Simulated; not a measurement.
Unnamed-code run on Zn3N2 (Ia-3, 40 atoms in the cell): self-consistent single point

Computed with revPBE, PAW files made with PBE (plane waves; the unnamed code).

Input as run:

Unnamed-code input:
```yaml
crystal:
  lattice:
    - [-4.74313700, 4.74313700, 4.74313700]
    - [4.74313700, -4.74313700, 4.74313700]
    - [4.74313700, 4.74313700, -4.74313700]
  atoms:
    - { symbol: N, position_ang: [2.37156850, 2.37156850, 2.37156850] }
    - { symbol: N, position_ang: [-2.37156850, 2.37156850, 2.37156850] }
    - { symbol: N, position_ang: [2.37156850, 2.37156850, -2.37156850] }
    - { symbol: N, position_ang: [2.37156850, -2.37156850, 2.37156850] }
    - { symbol: N, position_ang: [4.42534682, 0.00000000, 2.37156850] }
    - { symbol: N, position_ang: [0.31779018, -0.00000000, 7.11470550] }
    - { symbol: N, position_ang: [2.37156850, 4.42534682, 0.00000000] }
    - { symbol: N, position_ang: [7.11470550, 0.31779018, -0.00000000] }
    - { symbol: N, position_ang: [0.00000000, 2.37156850, 4.42534682] }
    - { symbol: N, position_ang: [0.00000000, 7.11470550, 0.31779018] }
    - { symbol: N, position_ang: [0.31779018, 4.74313700, 2.37156850] }
    - { symbol: N, position_ang: [4.42534682, 4.74313700, -2.37156850] }
    - { symbol: N, position_ang: [2.37156850, 0.31779018, 4.74313700] }
    - { symbol: N, position_ang: [-2.37156850, 4.42534682, 4.74313700] }
    - { symbol: N, position_ang: [4.74313700, 2.37156850, 0.31779018] }
    - { symbol: N, position_ang: [4.74313700, -2.37156850, 4.42534682] }
    - { symbol: Zn, position_ang: [3.70439000, 1.45045129, 3.63514020] }
    - { symbol: Zn, position_ang: [5.78188400, 3.29268571, 3.63514020] }
    - { symbol: Zn, position_ang: [1.03874700, 1.45045129, 5.85113380] }
    - { symbol: Zn, position_ang: [-1.03874700, 3.29268571, 5.85113380] }
    - { symbol: Zn, position_ang: [3.63514020, 3.70439000, 1.45045129] }
    - { symbol: Zn, position_ang: [3.63514020, 5.78188400, 3.29268571] }
    - { symbol: Zn, position_ang: [5.85113380, 1.03874700, 1.45045129] }
    - { symbol: Zn, position_ang: [5.85113380, -1.03874700, 3.29268571] }
    - { symbol: Zn, position_ang: [1.45045129, 3.63514020, 3.70439000] }
    - { symbol: Zn, position_ang: [3.29268571, 3.63514020, 5.78188400] }
    - { symbol: Zn, position_ang: [1.45045129, 5.85113380, 1.03874700] }
    - { symbol: Zn, position_ang: [3.29268571, 5.85113380, -1.03874700] }
    - { symbol: Zn, position_ang: [1.03874700, 3.29268571, 1.10799680] }
    - { symbol: Zn, position_ang: [-1.03874700, 1.45045129, 1.10799680] }
    - { symbol: Zn, position_ang: [3.70439000, 3.29268571, -1.10799680] }
    - { symbol: Zn, position_ang: [5.78188400, 1.45045129, -1.10799680] }
    - { symbol: Zn, position_ang: [1.10799680, 1.03874700, 3.29268571] }
    - { symbol: Zn, position_ang: [1.10799680, -1.03874700, 1.45045129] }
    - { symbol: Zn, position_ang: [-1.10799680, 3.70439000, 3.29268571] }
    - { symbol: Zn, position_ang: [-1.10799680, 5.78188400, 1.45045129] }
    - { symbol: Zn, position_ang: [3.29268571, 1.10799680, 1.03874700] }
    - { symbol: Zn, position_ang: [1.45045129, 1.10799680, -1.03874700] }
    - { symbol: Zn, position_ang: [3.29268571, -1.10799680, 3.70439000] }
    - { symbol: Zn, position_ang: [1.45045129, -1.10799680, 5.78188400] }
kpoints:
  mp_grid: { grid: [3, 3, 3] }
hamiltonian:
  xc: revpbe
  pseudopotentials: { paw: { folder: ./paw }, kind: paw }
scf:
  occupations: { method: methfessel_paxton, width: 0.136 }
output:
  forces: true
  eigenvalues: true
  stress: true
```

Output, abridged:

```
WARN basis.ecutwfc = 420 eV, the default
WARN dft: RAYON_NUM_THREADS=1 ignored (pool sized by the plan → 1); use --threads N
Pseudopotentials: kind: paw
Pseudopotential: N, paw, valence charge 5
Pseudopotential: Zn, paw, valence charge 12
Crystal: 40 atoms, lattice volume = 426.832 Å³
Basis set: ecut = 420 eV, 8391 PW (Γ), exchange–correlation on 120×120×120 points (8 copies of the dense FFT grid, shifted against one another)
Bands: 224, of which v1, the nominal top of the filled ones, is band 184 counted from 1 (183 counted from 0)
Symmetry: 24 space group operations
Space group: Ia-3 (ITA 206), of the structure as read, at distance tolerance 7.5e-5 Å
k-points: 4 of 27
PAW frozen core: N, regenerated for the run's functional, and the local potential with it
PAW frozen core: Zn, regenerated for the run's functional, and the local potential with it
Initial density: superposition of atomic densities (chi_scale 0.1, normalization cell, long waves kept (reshape's long-wave potential 0.01 eV rms))
Initial wavefunctions: pseudopotential atomic-orbital guess
Eigensolver: davidson
Functional: x = revpbe(κ = 1.245, μ = 0.2195149727645171), c = pbe(β = 0.06672455060314922)
SCF iter   1: F=—  HF=-85906.799336 eV  |F-HF|=—  |Δ(HF+E_count)|=         —  Δρ=7.43e-2  dr2=2.45e1  ethr=3.10e-3  ⟨swp⟩=5.2  Hψ=3838  notcnv=0  defer=63
all-band conjugate gradients solve this SCF's bands
preconditioner: auto → Resta (q_TF=auto, 2.662 Å⁻¹)
SCF iter   2: F=—  HF=-85901.965881 eV  |F-HF|=—  |Δ(HF+E_count)|=    4.83e0  S|Δr|=    0.00e0  Δρ=3.40e-2  dr2=6.34e0  ethr=3.10e-3  ⟨swp⟩=3.0  Hψ=1790  notcnv=0  defer=138
SCF iter   3: F=—  HF=-85900.769103 eV  |F-HF|=—  |Δ(HF+E_count)|=    1.20e0  S|Δr|=    0.00e0  Δρ=1.64e-2  dr2=6.85e-1  ethr=1.72e-3  ⟨swp⟩=2.0  Hψ=1507  notcnv=0  defer=138
SCF iter   4: F=—  HF=-85900.528640 eV  |F-HF|=—  |Δ(HF+E_count)|=   2.40e-1  S|Δr|=    0.00e0  Δρ=5.33e-3  dr2=9.44e-2  ethr=1.86e-4  ⟨swp⟩=2.0  Hψ=1723  notcnv=0  defer=138
SCF iter   5: F=—  HF=-85900.534579 eV  |F-HF|=—  |Δ(HF+E_count)|=   5.94e-3  S|Δr|=    0.00e0  Δρ=1.14e-3  dr2=6.84e-3  ethr=2.57e-5  ⟨swp⟩=2.0  Hψ=1465  notcnv=0  defer=138
SCF iter   6: F=—  HF=-85900.539815 eV  |F-HF|=—  |Δ(HF+E_count)|=   5.24e-3  S|Δr|=    0.00e0  Δρ=2.62e-4  dr2=3.59e-4  ethr=1.86e-6  ⟨swp⟩=2.0  Hψ=1495  notcnv=0  defer=138
SCF iter   7: F=—  HF=-85900.540051 eV  |F-HF|=—  |Δ(HF+E_count)|=   2.36e-4  S|Δr|=    0.00e0  Δρ=5.60e-5  dr2=1.57e-5  ethr=9.75e-8  ⟨swp⟩=2.0  Hψ=1494  notcnv=0  defer=138
SCF iter   8: F=—  HF=-85900.539957 eV  |F-HF|=—  |Δ(HF+E_count)|=   9.36e-5  S|Δr|=    0.00e0  Δρ=4.09e-5  dr2=5.59e-6  ethr=4.26e-9  ⟨swp⟩=2.0  Hψ=1495  notcnv=0  defer=138
SCF iter   9: F=—  HF=-85900.539958 eV  |F-HF|=—  |Δ(HF+E_count)|=   8.60e-7  S|Δr|=    0.00e0  Δρ=8.59e-6  dr2=4.46e-7  ethr=1.52e-9  ⟨swp⟩=2.0  Hψ=1406  notcnv=0  defer=138
SCF iter  10: F=-85900.539958 eV  HF=-85900.539958 eV  |F-HF|=6.84e-10  |Δ(HF+E_count)|=   1.39e-7  S|Δr|=    0.00e0  Δρ=3.16e-6  dr2=5.46e-8  ethr=2.72e-11  ⟨swp⟩=13.0  Hψ=5623  notcnv=0
SCF 1 converged in 10 iterations: F = -85900.539958 eV  dr2 = 5.46e-8
SCF converged after 10 iterations
Stability not checked (fill_not_monotonic)
Free energy (F): -85900.539958 eV
Harris-Foulkes:  -85900.539958 eV  (|F-HF|=6.84e-10)
Internal energy: -85900.540207 eV  (E = F + TS)
E sigma→0 (E₀):  -85900.540020 eV
Entropy (-TS):   0.000249 eV (0.006 meV/atom)
Fermi energy:    11.457092 eV
Step filling:    the computed levels leave a gap of 0.0025 eV = 0.0 smearing widths
--- Per-component energies (eV) ---
  E_band       = 1895.383152
  E_kinetic    = 5629.993671
  E_local      = -44822.686036  (includes V_loc(G=0)·N_el)
  E_nonlocal   = 20297.716609
  E_hartree    = 16829.801069
  E_xc         = -2850.738576
  E_vxc        = -2448.181532  (∫ρ·V_xc dr)
  E_paw        = -47725.215812  (= ΣΔE_a)
  E_vpaw       = -10421.051048  (= ΣTr[D̂ρ^β])
  E_aug_tail   = 0.008483  (compensation charges beyond the density's cutoff)
  E_ewald      = -33257.832325
  E_core_change = -1.587289  (= ΣΔE_core)
  E_smearing   = 0.000249  (= −TS)
  E_closure    = -0.000000  (closes the sum)
  Σ components = -85900.539958   (vs F -85900.539958, Δ=0.00e0)
--- Forces (eV/Å), atoms counted from 1 ---
  atom   1  N     -0.00000000     0.00000000    -0.00000000
  atom   2  N     -0.00000000     0.00000000    -0.00000000
  atom   3  N      0.00000000     0.00000000     0.00000000
  atom   4  N      0.00000000     0.00000000     0.00000000
  atom   5  N      0.90210421     0.00000000    -0.00000000
  atom   6  N     -0.90210421     0.00000000    -0.00000000
   [... 29 lines left out ...]
  atom  36  Zn    -0.23451524    -0.52725157     0.58621327
  atom  37  Zn    -0.58621327     0.23451524    -0.52725157
  atom  38  Zn     0.58621327     0.23451524     0.52725157
  atom  39  Zn    -0.58621327    -0.23451524     0.52725157
  atom  40  Zn     0.58621327    -0.23451524    -0.52725157
  max |Σ_I F_I| component: 7.77e-16 eV/Å
--- Stress (GPa, compression-positive) ---
       22.818052      -0.000000       0.000000
       -0.000000      22.818052      -0.000000
       -0.000000      -0.000000      22.818052
  P = ⅓ Tr σ = 22.8181 GPa (228.181 kbar)
  The stress holds the Pulay correction. Without it, at fixed plane waves, as pw.x and ABINIT print it: P = 22.4044 GPa
--- Band table (eV) ---
  k-point 0: bands = ["-4.8096", "-3.6386", "-3.6386", "-3.5629", "-3.5629", "-3.5629", "-3.4835", "-3.4835", "-3.4835", "-3.1688", "-3.1688", "-3.1688", "-3.1216", "-2.9599", "-2.9599", "-2.7814", "3.0763", "3.0763", "3.0763", "3.5567", "3.5567", [...]
  k-point 1: bands = ["-4.6072", "-4.0877", "-3.7976", "-3.7752", "-3.6242", "-3.5835", "-3.3444", "-3.3223", "-3.2437", "-3.1109", "-3.0862", "-3.0679", "-3.0576", "-3.0097", "-2.9722", "-2.8479", "3.1679", "3.2077", "3.2145", "3.4120", "3.4551", [...]
  k-point 2: bands = ["-4.2471", "-4.2471", "-4.2459", "-3.8594", "-3.4823", "-3.4823", "-3.3261", "-3.2603", "-3.2603", "-3.1650", "-3.0698", "-3.0698", "-2.9954", "-2.9531", "-2.9531", "-2.9114", "3.2988", "3.2988", "3.3124", "3.3124", "3.3946", [...]
  k-point 3: bands = ["-4.4147", "-3.9471", "-3.9335", "-3.9242", "-3.9206", "-3.5919", "-3.3546", "-3.3419", "-3.2852", "-3.2412", "-3.0061", "-2.9953", "-2.9569", "-2.8939", "-2.8879", "-2.8239", "3.2543", "3.2661", "3.3580", "3.3819", "3.4310", [...]
```

The run converged in 10 iterations.

The starting cell was generated: these elements placed on a structure prototype, without a prior relaxation; it need not be a known phase or ordering of this composition. Its lattice was rescaled by a random factor within 2.5 % of one. With a pressure of about 23 GPa the cell is away from its equilibrium volume at this level. The unnamed code's pressure includes its estimate of the finite-basis (Pulay) stress. The run gives no clean gap (levels at the Fermi energy touch, overlap or are partly filled at this smearing), which alone does not show that the compound is a metal.

Cost on one core of a shared machine: roughly 40 s.
